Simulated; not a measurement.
# A computed series for Sr: alloy series

The parent structure is Sr in the fcc (Cu type) structure (space group Fm-3m, No. 225; a = 6.100 Å).

The other end (x = 1) is Mg in the fcc (Cu type) structure (space group Fm-3m, No. 225; a model cell, its experimental status unchecked): 22.73 Å³/atom, gap zero; this end may not be an ambient phase.

Mg replaces a fraction x of Sr; each row is one arrangement (x, atoms in the cell, starting space group or random), fully relaxed.

Calculations: Kohn–Sham DFT with the r2SCAN functional, run with PAW and 500 eV plane waves, no SOC.

Notes on the quantities. deviation of the volume from the linear: Vegard-type) interpolation.

```json
[
 {"variant": "base", "deviation of the volume from the linear": "–", "shortest interatomic distance": "431.3 pm"},
 {"variant": "x(Mg) = 0.25, 4 atoms, R-3m", "deviation of the volume from the linear": "+1.3 %", "shortest interatomic distance": "364.0 pm"},
 {"variant": "x(Mg) = 0.25, 4 atoms, Pmmm", "deviation of the volume from the linear": "-2.7 %", "shortest interatomic distance": "363.7 pm"},
 {"variant": "x(Mg) = 0.25, 4 atoms, Pm-3m", "deviation of the volume from the linear": "[?]", "shortest interatomic distance": "[?]"},
 {"variant": "x(Mg) = 0.5, 2 atoms, R-3m", "deviation of the volume from the linear": "+1.0 %", "shortest interatomic distance": "366.9 pm"},
 {"variant": "x(Mg) = 0.667, 3 atoms, I4/mmm", "deviation of the volume from the linear": "-6.9 %", "shortest interatomic distance": "311.9 pm"},
 {"variant": "x(Mg) = 0.75, 4 atoms, Pm-3m", "deviation of the volume from the linear": "-3.2 %", "shortest interatomic distance": "349.7 pm"}
]
```

Q: Fill in the withheld entries from the trend.

A: 
- x(Mg) = 0.25, 4 atoms, Pm-3m, deviation of the volume from the linear: -5.0 %
- x(Mg) = 0.25, 4 atoms, Pm-3m, shortest interatomic distance: 401.6 pm

These are small ordered cells, not random alloys; other orderings at the same x differ. Whether these cells are dynamically stable was not tested. Under x(Mg) = 0.25, 4 atoms, Pmmm and x(Mg) = 0.667, 3 atoms, I4/mmm the cell changed shape so far that it is another structure. This is not the structure that Mg has at room temperature and ambient pressure.
